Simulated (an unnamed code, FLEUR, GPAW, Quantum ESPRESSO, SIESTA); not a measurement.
# TiB₂Mo (Amm2, 4 atoms in the cell) computed with different codes at matched settings

Self-consistent single point.

```
TiB2Mo
1.0
    3.11544     0.00000     0.00000
    0.00000     1.60565     4.26666
    0.00000    -1.60565     4.26666
Ti B Mo
1 2 1
Direct
  0.00000   0.14730   0.14730
  0.50000   0.55875   0.55875
  0.00000   0.43994   0.43994
  0.50000   0.85402   0.85402
```

All programs got the same cell, k-point mesh and kind of occupations (in the unnamed code's words: kpoints.mp_grid.grid = 10 10 10; scf.occupations.method = fermi_dirac; scf.occupations.width = 0.0073 Ry); potentials, basis and cutoffs are each program's usual ones.

```
code                                                                                                                                 model  pressure (GPa)  largest force (eV/Å)  k-points         cutoff
----------------  ------------------------------------------------------------------------------------------------------------------------  --------------  --------------------  --------  -------------
Quantum ESPRESSO                                                                       LDA (PZ), GBRV 1.5 ultrasoft (LDA) pseudopotentials          -19.01                 0.187       186          50 Ry
GPAW                                                                         LDA (Perdew-Wang 92), GPAW PAW datasets LDA (gpaw-data 1.0.1)               –                 0.221       186         900 eV
SIESTA            LDA PW92, numerical atomic orbitals DZP, PseudoDojo LDA standard norm-conserving potentials (rewritten from UPF to PSML)          -20.25                 0.093       560    grid 350 Ry
unnamed                                                                                                LDA (PW92), PAW files made with PBE          -19.33                 0.198       186        30.9 Ry
FLEUR                                                         LDA (Perdew-Zunger), all-electron FLAPW (FLEUR), scalar-relativistic valence               –                 0.214       186  Kmax 4 1/bohr
```

Size of the force on each atom (eV/Å): Sizes of forces hide their directions.

```csv
code,Ti1,B2,B3,Mo4
Quantum ESPRESSO,0.143,0.145,0.100,0.187
GPAW,0.143,0.188,0.110,0.221
SIESTA,0.077,0.035,0.022,0.093
unnamed code,0.155,0.157,0.115,0.198
FLEUR,0.179,0.144,0.109,0.214
```

A dash marks a value that a program does not give, or that is left out as unsure.

The spread over the programs that give each value: pressure within 1.24 GPa; largest force within 0.128 eV/Å.

The starting cell comes from a database of computed structures (which also holds hypothetical and non-ambient phases and stackings), without a prior relaxation at this level. Its lattice was rescaled by a random factor within 2.5 % of one. On the unnamed code's run: Spin polarisation is off. In the base run, with a pressure of about -19 GPa the cell is away from its equilibrium volume at this level.

**Question.** Why do the programs differ, and what cannot be compared?

**Answer.** Differences of this kind can come from the potentials, where these differ, and from what each basis and cutoff leave unconverged. The zero of total energies and Fermi levels follows the potentials and each program's conventions, so they are not compared here. SIESTA uses small atom-centred bases, whose incompleteness enters pressures, forces and empty levels differently from a plane-wave cutoff. FLEUR treats all electrons, but the usual bases taken here (sphere radii, linearisation, local orbitals, empty states) were not tested for convergence, so the values are no reference for the others. The unnamed code's pressure is given at a fixed set of plane waves, as the other plane-wave codes print theirs; with its correction for the finite basis it is -19.19 GPa. The unnamed code's smearing width was typed in Ry to four decimals, so it matches the others to a few per cent. The pressure of GPAW is left out: its cutoff lies under the one at which its stress was checked. The same LDA comes in different parametrisations, which differ slightly. The programs reduce the same mesh by symmetry to different extents, which changes the work and not the result. In the pressure, SIESTA lies more than 1 GPa from the median of the plane-wave programs. In the force vectors, SIESTA (by 0.122) lies more than 0.08 eV/Å from the median of the plane-wave programs.

Left out of this page: ABINIT (with a known weakness of the program).

The unnamed code is an electronic-structure program.

Keys are those of the unnamed code.
